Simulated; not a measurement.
ZnO (P6_3mc), the program with PBE with spin-orbit coupling, rigid bands. Band gap 0.79 eV, N_c = 1.62e18 cm⁻³ and N_v = 7.72e19 cm⁻³ at 300 K, conductivity masses along x (a = (3.23, 0.00, 0.00) Å; b = (-1.61, 2.80, 0.00) Å; c = (0.00, 0.00, 5.21) Å) of 0.167 mₑ (electrons) and 1.86 mₑ (holes). Take k_BT = 0.02585 eV.

Question: Find the intrinsic carrier density and the intrinsic Fermi level.

Answer: n_i = √(N_c N_v) exp(−E_g/2k_BT) = 1.12e19 × exp(−15.28) = 2.6e12 cm⁻³. The level lies (k_BT/2) ln(N_v/N_c) = 50 meV from mid-gap (positive towards the conduction band). Each 0.1 eV added to the gap lowers n_i by a factor of 6.9.

Question: A film of it is 3 nm thick, with its normal along the direction named. Estimate the confinement energies in an infinite well.

Answer: ħ²π²/(2m t²) = 0.376 eV·nm²/(m/mₑ × t²) gives 250 meV for electrons and 22.5 meV for holes, so the gap would widen to about 1.06 eV. Finite barriers and nonparabolic bands lower this, and with several valleys or bands the heaviest mass along the normal sets the lowest level, not this average.

Question: What built-in voltage has an abrupt junction with N_A = 1e17 and N_D = 1e17 cm⁻³, all dopants ionised?

Answer: V_bi = E_g/e − (k_BT/e) ln(N_c N_v/(N_A N_D)) = 0.79 − 0.02585 × 9.43 = 0.55 V, for the computed gap.

Rigid bands with the computed gap, which PBE puts far below the measured one in ZnO: the real n_i is lower by many orders of magnitude, and the real built-in voltage much higher. Masses take one relaxation time for all states. Geometry: cell and atoms relaxed with PBEsol.
